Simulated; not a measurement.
**Short convergence ladders for InSe (R3m, 4 atoms in the cell)**

```
InSe
1.0
    2.01323     1.16234     8.56548
   -2.01323     1.16234     8.56548
    0.00000    -2.32468     8.56548
In Se
2 2
Direct
  0.11230   0.11230   0.11230
  0.00183   0.00183   0.00183
  0.61971   0.61971   0.61971
  0.82581   0.82581   0.82581
```

Base method: PBEsol, PAW files made with PBE (plane waves).

Base settings: basis.ecutwfc = 30.9 Ry; kpoints.mp_grid.grid = 5 5 5; hamiltonian.xc = pbesol; hamiltonian.pseudopotentials = {kind: paw} (the program's default PAW files); scf.occupations.method = fixed.

The count of work is k-points × plane waves × bands × iterations; it is no time. Core times come from one kind of shared machine, to one figure; runs under 30 s give none.

**The cutoff for other potential files**

Level: DFT, PBEsol, plane waves, harder PAW files (source: dft) made with PBE.

In this ladder: hamiltonian.pseudopotentials = {kind: paw, source: dft}.

The second cell is the first with its lattice scaled by 0.98.

The mesh stays at the base's, so the ladder's end is converged at best in this setting alone.

The first pressure column holds the program's estimate of the finite-basis (Pulay) stress, which hides part of the cutoff error; the other is without it.

Only quantities that move along the ladder and can be compared are tabulated.

```csv
basis.ecutwfc,free energy less the last step's (meV/atom),energy of the compressed cell less the first (meV/atom),pressure (GPa),pressure without the Pulay estimate (GPa),largest difference of a force vector from the last step's (eV/Å),count of work / last
23.5 Ry,9367.44,-21.85,-0.58,-245.47,0.108,0.11
28.7 Ry,1733.18,22.84,0.04,-59.22,0.026,0.14
36.4 Ry,110.37,20.64,0.18,-5.31,0.003,0.21
44.5 Ry,3.49,20.14,0.21,-0.05,0.000,0.27
52.2 Ry,0.31,20.19,0.21,0.20,0.000,0.35
62.5 Ry,0.22,20.19,0.21,0.21,0.000,0.46
78.3 Ry,0.08,20.19,0.21,0.21,0.000,0.65
104.4 Ry,0.00,20.19,0.21,0.21,0.000,1.0
```

Coarsest basis.ecutwfc that holds the forces within 0.01 eV/Å of the last step, with all finer ones: 36.4 Ry, at 0.21 of the last step's count of work; the step before is off by 0.026 eV/Å.

Coarsest basis.ecutwfc that holds the pressure without the Pulay estimate within 0.5 GPa of the last step, with all finer ones: 44.5 Ry, at 0.27 of the last step's count of work; the step before is off by 5.5 GPa.

Coarsest basis.ecutwfc that holds the pressure within 0.5 GPa of the last step, with all finer ones: 28.7 Ry, at 0.14 of the last step's count of work; the step before is off by 0.79 GPa.

The energy difference between the two cells stays within 1 meV/atom of the last step's from 36.4 Ry on, the total only from 52.2 Ry on: much of the error is common to both cells and cancels.

At the lowest cutoff the pressure without the Pulay estimate lies 246 GPa under the last step's, the usual sign of Pulay stress in an incomplete plane-wave basis.

**The density cutoff**

The mesh stays at the base's, so the ladder's end is converged at best in this setting alone.

Only quantities that move along the ladder and can be compared are tabulated.

| basis.ecutrho_ratio | free energy less the last step's (meV/atom) | pressure (GPa) | largest difference of a force vector from the last step's (eV/Å) |
|---|---|---|---|
| 2 | -13.70 | 0.65 | 0.024 |
| 3 | -0.22 | 0.21 | 0.000 |
| 4 | -0.01 | 0.20 | 0.000 |
| 5 | 0.00 | 0.20 | 0.000 |
| 6 | 0.00 | 0.20 | 0.000 |
| 8 | 0.00 | 0.20 | 0.000 |
| 10 | 0.00 | 0.20 | 0.000 |
| 12 | 0.00 | 0.20 | 0.000 |
| 16 | 0.00 | 0.20 | 0.000 |

Coarsest basis.ecutrho_ratio that holds the forces within 0.02 eV/Å of the last step, with all finer ones: 3; the step before is off by 0.024 eV/Å.

Coarsest basis.ecutrho_ratio that holds the pressure within 0.05 GPa of the last step, with all finer ones: 3; the step before is off by 0.44 GPa.

Coarsest basis.ecutrho_ratio that holds the free energy within 1 meV/atom of the last step, with all finer ones: 3; the step before is off by 14 meV/atom.

**The relaxed cell against the cutoff**

On InSe (R3m, 4 atoms in the cell): atoms on their sites.

In this ladder: relax = cell and atoms.

The mesh stays at the base's, so the ladder's end is converged at best in this setting alone.

Only quantities that move along the ladder and can be compared are tabulated.

```tsv
basis.ecutwfc	relaxed volume (Å³/atom)	relaxation steps	core time / last (rough)
15.4 Ry	29.863	65	1
18.4 Ry	29.566	48	1
21.7 Ry	29.336	16	0.5
26.1 Ry	29.338	7	–
30.9 Ry	29.280	7	–
37.1 Ry	29.278	7	0.6
46.3 Ry	29.279	7	0.7
61.7 Ry	29.277	7	1
```

Coarsest basis.ecutwfc that holds the relaxed volume within 0.029 Å³/atom of the last step, with all finer ones: 30.9 Ry; the step before is off by 0.060 Å³/atom.

At the lowest cutoff the cell relaxes to a volume 2.0 % larger than at the highest. The program relaxes on a stress corrected for the finite basis.

On the base run: the starting cell comes from a database of computed structures (which also holds hypothetical and non-ambient phases and stackings), without a prior relaxation at this level. Its lattice was rescaled by up to half a per cent. One atom was moved a little off its site on purpose.

Keys are those of the program.
